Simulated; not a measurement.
Consider the following.

```yaml
crystal:
  lattice:
    - [2.65156, 1.53225, 4.36474]
    - [-2.56427, 1.46694, 4.33423]
    - [-0.01291, -3.13750, 4.39862]
  atoms:
    - { symbol: La, position: [0.25055, 0.24998, 0.25018] }
    - { symbol: La, position: [0.74945, 0.75002, 0.74982] }
    - { symbol: Al, position: [0.00000, 0.00000, 0.00000] }
    - { symbol: Al, position: [0.50000, 0.50000, 0.50000] }
    - { symbol: O, position: [0.75358, 0.74637, 0.28971] }
    - { symbol: O, position: [0.21623, 0.74824, 0.75173] }
    - { symbol: O, position: [0.71228, 0.24458, 0.78780] }
    - { symbol: O, position: [0.24642, 0.25363, 0.71029] }
    - { symbol: O, position: [0.78377, 0.25176, 0.24827] }
    - { symbol: O, position: [0.28772, 0.75542, 0.21220] }
```

No spin polarisation.

All numbers come from an electronic-structure code, PBEsol, PAW, cutoff 420 eV, without spin-orbit coupling, earlier PAW set. Settings: 8×8×8 k-points, 0.05 eV Fermi–Dirac smearing.

Question: Predict the band gap and gap character.

Answer: 
- Band gap: 3.75 eV
- Gap character: direct at Γ

The cells carry an imposed strain or load. Stability against distortions was not tested. The cell was made from LaAlO$_{3}$ (space group R-3c, No. 167) by this change: strain tensor (xx, yy, zz, yz, xz, xy) = (−2.56, +0.03, +0.38, −1.06, +0.57, +1.22) %.
